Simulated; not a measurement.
Subject: the formation energy of ZnIn2Ga2O7 (P-6m2) from the elements. Reaction: 2 Ga (Cmce) + Zn (hcp) + 2 In (I4/mmm) + 7/2 O2 (gas) → ZnIn2Ga2O7 (P-6m2). A negative value means that the right-hand side lies lower. The value is per atom of the solid.

ZnIn2Ga2O7 (P-6m2), 24 atoms in the cell; this is a structure built by hand that this text hasn't matched to a measured one, k-point mesh 11×11×2 on the run's own vectors.
```
CELL_PARAMETERS angstrom
      3.35912     0.00000     0.00000
     -1.67956     2.90908     0.00000
      0.00000     0.00000    29.64101
ATOMIC_POSITIONS crystal
  In 0.33333 0.66667 0.10311
  In 0.66667 0.33333 0.39685
  In 0.66667 0.33333 0.60315
  In 0.33333 0.66667 0.89689
  Zn 0.66667 0.33333 0.20667
  Ga 0.33333 0.66667 0.29360
  Ga 0.33333 0.66667 0.70640
  Zn 0.66667 0.33333 0.79333
  Ga 0.00000 0.00000 0.50000
  Ga 0.00000 0.00000 0.00000
  O  0.66667 0.33333 0.50000
  O  0.33333 0.66667 0.00000
  O  0.00000 0.00000 0.06713
  O  0.00000 0.00000 0.43289
  O  0.00000 0.00000 0.56711
  O  0.00000 0.00000 0.93287
  O  0.66667 0.33333 0.13975
  O  0.33333 0.66667 0.36076
  O  0.33333 0.66667 0.63924
  O  0.66667 0.33333 0.86025
  O  0.33333 0.66667 0.77335
  O  0.66667 0.33333 0.70621
  O  0.66667 0.33333 0.29379
  O  0.33333 0.66667 0.22665
```

Ga (Cmce), 4 atoms in the cell, k-point mesh 16×16×14 on the run's own vectors. Conventional cell: a = 4.5914 Å, b = 7.7352 Å, c = 4.5770 Å, α = β = γ = 90.00°.

Zn (hcp, P6₃/mmc), 2 atoms in the cell, k-point mesh 30×30×12 on the run's own vectors. Conventional cell: a = b = 2.647 Å, c = 5.019 Å, α = β = 90.00°, γ = 120.00°.

In (I4/mmm), 1 atom in the cell, k-point mesh 24×24×24 on the run's own vectors. Conventional cell: a = b = 3.4166 Å, c = 4.7175 Å, α = β = γ = 90.00°. This relaxed cell is slightly flattened along c against fcc, whereas real indium is stretched along c.

An isolated O2 molecule (triplet) in a box of 11 × 11 × 13 Å.

Computed with an electronic-structure code (plane waves, PAW), the program's default PAW set, cutoff 420 eV. The structures are at rest with PBE; other levels are single points on them. HSE06 runs on coarser k-point meshes, mended by the PBE difference between the two meshes. Some cells are metallic or hold partly filled levels, where a hybrid on a coarse mesh is less sure. Neutral cells; Fermi-Dirac smearing of at most 0.10 eV in the solids, energies taken to zero width. The lattices are those relaxed with PBE, so at other levels the solids can be strained, which adds to the spread. Larger cells are relaxed from a start prepared with the learned potential CHGNet, on a coarser mesh till forces fall under 0.03 eV/Å, which some starts already meet. A dispersion term (D3(BJ), or D4 for r2SCAN) was computed beside these levels and is taken off wherever the name lacks it. No zero-point or thermal terms. Cells are local rest points, mostly with their start's symmetry. Spin-orbit coupling is left out.

**Question.** Give the value at the level PBE.

**Answer.** -1.65 eV/atom, for 2 Ga (Cmce) + Zn (hcp) + 2 In (I4/mmm) + 7/2 O2 (gas) → ZnIn2Ga2O7 (P-6m2).

**Question.** How does the value move with the functional?

**Answer.** 
| Method | value (eV/atom) | less PBE |
|---|---|---|
| HSE06 | -1.75 | -0.10 |

The levels shown span 0.10 eV/atom, from HSE06 (-1.75) to PBE (-1.65).

The program is a first-principles code.
